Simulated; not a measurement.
A structure of PtSe2 on hBN (PtSe2 octahedral (1T); layers strained to one cell) off equilibrium:

```xyz
53
Lattice="10.0353 0.0000 0.0000 -5.0176 8.6908 0.0000 0.0000 0.0000 24.0700" Properties=species:S:1:pos:R:3 pbc="T T T"
B      0.0000     1.4485     9.0000
B     -1.2544     3.6212     9.0000
B     -2.5088     5.7939     9.0000
B     -3.7632     7.9666     9.0000
B      2.5088     1.4485     9.0000
B      1.2544     3.6212     9.0000
B      0.0000     5.7939     9.0000
B     -1.2544     7.9666     9.0000
B      5.0176     1.4485     9.0000
B      3.7632     3.6212     9.0000
B      2.5088     5.7939     9.0000
B      1.2544     7.9666     9.0000
B      7.5265     1.4485     9.0000
B      6.2721     3.6212     9.0000
B      5.0176     5.7939     9.0000
B      3.7632     7.9666     9.0000
N      1.2544     0.7242     9.0000
N      0.0000     2.8969     9.0000
N     -1.2544     5.0696     9.0000
N     -2.5088     7.2423     9.0000
N      3.7632     0.7242     9.0000
N      2.5088     2.8969     9.0000
N      1.2544     5.0696     9.0000
N      0.0000     7.2423     9.0000
N      6.2720     0.7242     9.0000
N      5.0176     2.8969     9.0000
N      3.7632     5.0696     9.0000
N      2.5088     7.2423     9.0000
N      8.7809     0.7242     9.0000
N      7.5265     2.8969     9.0000
N      6.2721     5.0696     9.0000
N      5.0176     7.2423     9.0000
Se     0.0000     5.7939    12.4500
Se    -2.8672     8.2770    12.4500
Se     2.8672     3.3108    12.4500
Se     3.5840     7.0354    12.4500
Se     5.7344     0.8277    12.4500
Se     6.4512     4.5523    12.4500
Se    -0.7168     2.0692    12.4500
Pt    -2.1504     6.2077    13.7600
Pt     0.0000     0.0000    13.7600
Pt     0.7168     3.7246    13.7600
Pt     1.4336     7.4493    13.7600
Pt     3.5840     1.2415    13.7600
Pt     4.3008     4.9662    13.7600
Pt     7.1681     2.4831    13.7600
Se    -0.7168     7.8631    15.0700
Se     1.4336     1.6554    15.0700
Se     2.1504     5.3800    15.0700
Se     7.8849     0.4138    15.0700
Se     5.0176     2.8969    15.0700
Se     5.7344     6.6216    15.0700
Se    -1.4336     4.1385    15.0700
```

Calculation: PBE+D3(BJ) (plane waves to 420 eV, PAW). Spin–orbit coupling is left out. Its k-point mesh 3×3×1, Fermi–Dirac width 0.01 eV. A dipole correction is on.

Q: What forces act on the atoms (eV/Å, in the order given)?

A: 
```json
[
 {"atom": "B1", "Fx": "0.003", "Fy": "0.005", "Fz": "0.051"},
 {"atom": "B2", "Fx": "0.002", "Fy": "0.002", "Fz": "0.034"},
 {"atom": "B3", "Fx": "-0.004", "Fy": "0.003", "Fz": "0.013"},
 {"atom": "B4", "Fx": "0.003", "Fy": "-0.005", "Fz": "0.051"},
 {"atom": "B5", "Fx": "-0.004", "Fy": "0.008", "Fz": "0.022"},
 {"atom": "B6", "Fx": "-0.001", "Fy": "-0.005", "Fz": "0.013"},
 {"atom": "B7", "Fx": "0.000", "Fy": "0.000", "Fz": "0.086"},
 {"atom": "B8", "Fx": "0.001", "Fy": "-0.003", "Fz": "0.034"},
 {"atom": "B9", "Fx": "0.002", "Fy": "-0.008", "Fz": "0.047"},
 {"atom": "B10", "Fx": "-0.008", "Fy": "0.002", "Fz": "0.047"},
 {"atom": "B11", "Fx": "-0.003", "Fy": "0.001", "Fz": "0.034"},
 {"atom": "B12", "Fx": "0.005", "Fy": "0.002", "Fz": "0.013"},
 {"atom": "B13", "Fx": "-0.005", "Fy": "-0.007", "Fz": "0.022"},
 {"atom": "B14", "Fx": "0.006", "Fy": "0.006", "Fz": "0.047"},
 {"atom": "B15", "Fx": "0.009", "Fy": "-0.001", "Fz": "0.022"},
 {"atom": "B16", "Fx": "-0.006", "Fy": "0.000", "Fz": "0.051"},
 {"atom": "N17", "Fx": "-0.009", "Fy": "0.020", "Fz": "-0.011"},
 {"atom": "N18", "Fx": "0.020", "Fy": "0.020", "Fz": "-0.037"},
 {"atom": "N19", "Fx": "-0.020", "Fy": "-0.017", "Fz": "-0.013"},
 {"atom": "N20", "Fx": "0.007", "Fy": "-0.027", "Fz": "-0.037"},
 {"atom": "N21", "Fx": "0.001", "Fy": "0.001", "Fz": "0.015"},
 {"atom": "N22", "Fx": "-0.018", "Fy": "-0.024", "Fz": "-0.091"},
 {"atom": "N23", "Fx": "0.025", "Fy": "-0.009", "Fz": "-0.013"},
 {"atom": "N24", "Fx": "-0.004", "Fy": "0.026", "Fz": "-0.013"},
 {"atom": "N25", "Fx": "0.030", "Fy": "-0.004", "Fz": "-0.091"},
 {"atom": "N26", "Fx": "0.000", "Fy": "0.000", "Fz": "0.012"},
 {"atom": "N27", "Fx": "0.001", "Fy": "-0.002", "Fz": "0.015"},
 {"atom": "N28", "Fx": "-0.027", "Fy": "0.007", "Fz": "-0.037"},
 {"atom": "N29", "Fx": "-0.013", "Fy": "-0.018", "Fz": "-0.011"},
 {"atom": "N30", "Fx": "-0.002", "Fy": "0.000", "Fz": "0.015"},
 {"atom": "N31", "Fx": "-0.012", "Fy": "0.028", "Fz": "-0.091"},
 {"atom": "N32", "Fx": "0.022", "Fy": "-0.002", "Fz": "-0.011"},
 {"atom": "Se33", "Fx": "0.000", "Fy": "0.000", "Fz": "0.359"},
 {"atom": "Se34", "Fx": "0.000", "Fy": "0.004", "Fz": "0.362"},
 {"atom": "Se35", "Fx": "0.020", "Fy": "0.020", "Fz": "0.384"},
 {"atom": "Se36", "Fx": "0.004", "Fy": "-0.002", "Fz": "0.362"},
 {"atom": "Se37", "Fx": "-0.028", "Fy": "0.007", "Fz": "0.384"},
 {"atom": "Se38", "Fx": "0.008", "Fy": "-0.027", "Fz": "0.384"},
 {"atom": "Se39", "Fx": "-0.003", "Fy": "-0.002", "Fz": "0.362"},
 {"atom": "Pt40", "Fx": "0.001", "Fy": "0.004", "Fz": "-0.040"},
 {"atom": "Pt41", "Fx": "0.000", "Fy": "0.000", "Fz": "-0.039"},
 {"atom": "Pt42", "Fx": "-0.004", "Fy": "-0.001", "Fz": "-0.040"},
 {"atom": "Pt43", "Fx": "0.003", "Fy": "-0.003", "Fz": "-0.040"},
 {"atom": "Pt44", "Fx": "0.006", "Fy": "-0.002", "Fz": "-0.027"},
 {"atom": "Pt45", "Fx": "-0.004", "Fy": "-0.004", "Fz": "-0.027"},
 {"atom": "Pt46", "Fx": "-0.001", "Fy": "0.006", "Fz": "-0.027"},
 {"atom": "Se47", "Fx": "-0.001", "Fy": "0.002", "Fz": "-0.366"},
 {"atom": "Se48", "Fx": "-0.006", "Fy": "0.002", "Fz": "-0.360"},
 {"atom": "Se49", "Fx": "0.002", "Fy": "0.000", "Fz": "-0.366"},
 {"atom": "Se50", "Fx": "0.001", "Fy": "-0.006", "Fz": "-0.360"},
 {"atom": "Se51", "Fx": "0.000", "Fy": "0.000", "Fz": "-0.367"},
 {"atom": "Se52", "Fx": "0.005", "Fy": "0.004", "Fz": "-0.360"},
 {"atom": "Se53", "Fx": "-0.001", "Fy": "-0.002", "Fz": "-0.366"}
]
```
